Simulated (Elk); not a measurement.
Input and output of a self-consistent single point for FeIr (R3m, 2 atoms in the cell) (Elk).

Method: PBEsol, all-electron FP-LAPW, Elk's shipped species files, default APW+lo basis in Elk 10.2.4.

The change in words: lattice scaled by 0.98; gmaxvr: default → 4.3 1/bohr. Reference geometry:
```
FeIr
1.0
    1.35163     0.78037     4.22853
   -1.35163     0.78037     4.22853
    0.00000    -1.56073     4.22853
Fe Ir
1 1
Direct
  0.00394   0.00394   0.00394
  0.50000   0.50000   0.50000
```
Moments meant for the start (each program seeds them in its own way; μB, in the order of the atoms Fe Ir): 4.0 1.0.

Reference input (self-consistent single point, DFT, PBEsol, all-electron FP-LAPW, Elk's shipped species files, default APW+lo basis): xctype = 22; spinpol = true; swidth = 0.00367493 Ha; ngridk = 5 5 5; reducebf = 0.5; nempty = 8 per atom; maxscl = 100; bfcmt = [[0.0, 0.0, -4.0], [0.0, 0.0, -1.0]]. This run's input differs from it in these lines:

```diff
@@ -12,2 +12,5 @@
 
+gmaxvr
+  4.3
+
 nempty
@@ -22,5 +25,5 @@
 avec
-    2.5542161751    1.4746778958    7.9907597381
-   -2.5542161751    1.4746778958    7.9907597381
-    0.0000000000   -2.9493542930    7.9907600147
+    2.5031314976    1.4451846430    7.8309436178
+   -2.5031314976    1.4451846430    7.8309436178
+    0.0000000000   -2.8903662888    7.8309441710
```

Output, abridged:

```
│ Self-consistent loop started │
│ Loop number : 1 │
 total energy                :     -19110.5320842
 total moment                :    3.527050636
│ Loop number : 2 │
 total energy                :     -19111.6854557
 total moment                :    3.542154612
RMS change in Kohn-Sham potential (target) :    2.431643406     (  0.1000000000E-05)
Absolute change in total energy (target)   :    1.153371497     (  0.1000000000E-03)
│ Loop number : 3 │
 total energy                :     -19099.8591319
 total moment                :    2.826168924
RMS change in Kohn-Sham potential (target) :    2.391987190     (  0.1000000000E-05)
   [... lines left out ...]
│ Loop number : 98 │
 total energy                :     -18751.2151709
 total moment                :  -0.2759864324
RMS change in Kohn-Sham potential (target) :    2.743743085     (  0.1000000000E-05)
Absolute change in total energy (target)   :    12.81443995     (  0.1000000000E-03)
│ Loop number : 99 │
 total energy                :     -18740.3786735
 total moment                :  -0.5899566678E-01
RMS change in Kohn-Sham potential (target) :    2.361205761     (  0.1000000000E-05)
Absolute change in total energy (target)   :    7.632887375     (  0.1000000000E-03)
│ Loop number : 100 │
Reached self-consistent loops maximum

Energies :
 Fermi                       :      3.92799662701
 xc effective B-field        :    -0.155767475825E-04
 external B-field            :      0.00000000000
 total energy                :     -18745.0708890
 (external B-field energy excluded from total)

Density of states at Fermi energy :    45.88305484
 (states/Hartree/unit cell)

   [... lines left out ...]
Estimated indirect band gap :   0.1242342002E-02
Estimated direct band gap   :   0.2751366223E-01
   [... lines left out ...]

Charges :
 core                        :    58.00000000
 valence                     :    45.00000000
 interstitial                :    2.278651249
 muffin-tins (core leakage)
  species :    1 (Fe)
   atom    1                 :    26.56128089     (  0.1181277298E-11)
  species :    2 (Ir)
   atom    1                 :    74.16006786     (  0.1137442651E-02)
 total in muffin-tins        :    100.7213488
 total calculated charge     :    102.9739234
 total charge                :    103.0000000
 error                       :   0.2607659882E-01

Moments :
 interstitial                :  -0.7444936042E-02
 muffin-tins
  species :    1 (Fe)
   atom    1                 :  -0.2604889311E-01
  species :    2 (Ir)
   atom    1                 :  -0.2520912829E-02
 total in muffin-tins        :  -0.2856980593E-01
 total moment                :  -0.3601474198E-01

│ Self-consistent loop stopped │
```

The run ended unconverged after 100 iterations, so its last energy, charges and moments are not physical results. The cutoff for the density and potential is far too low here: Elk raised gmaxvr from 4.3 to 5.9 1/bohr, against 12 1/bohr by default. The reference input, with the default, converged in 29 iterations to a total moment of about 2.55 μB in size.

The starting cell comes from a database of computed structures (which also holds hypothetical and non-ambient phases and stackings), without a prior relaxation at this level. Its lattice was rescaled by up to half a per cent. One atom was moved a little off its site on purpose. For this run, on top of that: lattice scaled by 0.98. Spin-orbit coupling is off. Values depend on the basis (sphere radii, cutoffs, local orbitals), which need not be converged.

Cost on one core of a shared machine: roughly 80 s.
